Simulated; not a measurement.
Input:

```
CELL_PARAMETERS angstrom
      0.02410     2.80217     2.80217
      2.80217     0.02410     2.80217
      2.82627     2.82627     0.00000
ATOMIC_POSITIONS crystal
  Be 0.00111 0.00111 0.99889
  Te 0.24889 0.24889 0.25111
```

No spin polarisation.

All numbers come from PBEsol (PAW; 420 eV plane waves; no SOC). Γ-centred 10×10×10 mesh, Fermi–Dirac width 0.05 eV.

Q: Predict the gap character.

A: Indirect, Γ → X.

Q: What band gap does the calculation give?

A: 1.74 eV.

Q: What is the computed stress (xx, yy, zz, yz, xz, xy; compression positive)?

A: (0.02, 0.02, 0.00, 0.00, 0.00, -0.87) GPa.

With Te present, leaving out spin-orbit coupling can change the band edges. The cells carry an imposed strain or load. No phonon test of stability was made. The cell was made from BeTe in the zinc blende structure (space group F-43m, No. 216) by this change: tensor shear ε_xy = +0.86 %.
